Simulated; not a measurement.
## CdGa2Se4, response to strain

The reference is CdGa2Se4 (space group I-4, No. 82; a = 5.868 Å, c = 10.979 Å). Axes: x, y, z lie along a, b, c of the conventional cell.

Strains are applied to the cell and any free atomic positions relax; under biaxial strain the out-of-plane vector relaxes too.

Computed with PBE (PAW, no spin-orbit coupling).

```csv
change,band gap,volume per atom,electron mass
base,1.34 eV,27.00 Å³,"0.17 mₑ along c, 0.13 mₑ across (at Γ)"
"biaxial strain −3.00 %, plane normal [001], relaxed out of plane",1.31 eV,26.21 Å³,–
"biaxial strain −2.25 %, plane normal [001], relaxed out of plane",1.32 eV,26.42 Å³,"0.17 mₑ out of plane, 0.12 mₑ in plane (at Γ)"
"biaxial strain −1.50 %, plane normal [001], relaxed out of plane",1.34 eV,26.62 Å³,"0.17 mₑ out of plane, 0.12 mₑ in plane (at Γ)"
"biaxial strain −0.75 %, plane normal [001], relaxed out of plane",1.34 eV,26.82 Å³,"0.17 mₑ out of plane, 0.13 mₑ in plane (at Γ)"
```

Masses are band curvatures over ±0.01 Å⁻¹ around the edge. Stability against distortions was not tested.
